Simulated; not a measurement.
Step 1 of the relaxation of Rh vacancy + H interstitial + H interstitial in fcc Rh, charge 0: positions (Å) and forces (eV/Å). Method: PBE, PAW (plane waves to 420 eV). 6×6×6 shifted k-points, no spin polarisation. The relaxation began from host sites. No random moves were made, so the site's symmetry is held. Other starts of this defect can end lower.

```
33
Lattice="7.6600 0.0000 0.0000 0.0000 7.6600 0.0000 0.0000 0.0000 7.6600" Properties=species:S:1:pos:R:3:forces:R:3 pbc="T T T"
Rh     0.0000     1.9150     1.9150    0.0000    0.0808    0.0808
Rh     1.9150     0.0000     1.9150   -0.2085    0.0000   -0.0485
Rh     1.9150     1.9150     0.0000   -0.2085   -0.0485    0.0000
Rh     0.0000     0.0000     3.8300    0.0000    0.0000    0.0000
Rh     0.0000     1.9150     5.7450    0.0000    0.0808   -0.0808
Rh     1.9150     0.0000     5.7450   -0.2085    0.0000    0.0485
Rh     1.9150     1.9150     3.8300    0.0194   -0.0455    0.0000
Rh     0.0000     3.8300     0.0000    0.0000    0.0000    0.0000
Rh     0.0000     5.7450     1.9150    0.0000   -0.0808    0.0808
Rh     1.9150     3.8300     1.9150    0.0194    0.0000   -0.0455
Rh     1.9150     5.7450     0.0000   -0.2085    0.0485    0.0000
Rh     0.0000     3.8300     3.8300    0.0000    0.0000    0.0000
Rh     0.0000     5.7450     5.7450    0.0000   -0.0808   -0.0808
Rh     1.9150     3.8300     5.7450    0.0194    0.0000    0.0455
Rh     1.9150     5.7450     3.8300    0.0194    0.0455    0.0000
Rh     3.8300     0.0000     0.0000    0.0000    0.0000    0.0000
Rh     3.8300     1.9150     1.9150    0.0000    0.1366    0.1366
Rh     5.7450     0.0000     1.9150    0.2085    0.0000   -0.0485
Rh     5.7450     1.9150     0.0000    0.2085   -0.0485    0.0000
Rh     3.8300     0.0000     3.8300    0.0000    0.0000    0.0000
Rh     3.8300     1.9150     5.7450    0.0000    0.1366   -0.1366
Rh     5.7450     0.0000     5.7450    0.2085    0.0000    0.0485
Rh     5.7450     1.9150     3.8300   -0.0194   -0.0455    0.0000
Rh     3.8300     3.8300     0.0000    0.0000    0.0000    0.0000
Rh     3.8300     5.7450     1.9150    0.0000   -0.1366    0.1366
Rh     5.7450     3.8300     1.9150   -0.0194    0.0000   -0.0455
Rh     5.7450     5.7450     0.0000    0.2085    0.0485    0.0000
Rh     3.8300     3.8300     3.8300    0.0000    0.0000    0.0000
Rh     3.8300     5.7450     5.7450    0.0000   -0.1366   -0.1366
Rh     5.7450     3.8300     5.7450   -0.0194    0.0000    0.0455
Rh     5.7450     5.7450     3.8300   -0.0194    0.0455    0.0000
H      1.4362     0.0000     0.0000    0.1156    0.0000    0.0000
H     -1.4362     0.0000     0.0000   -0.1156    0.0000    0.0000
```

The cell's energy here lies 0.034 eV above the relaxed end, reached after 4 steps.
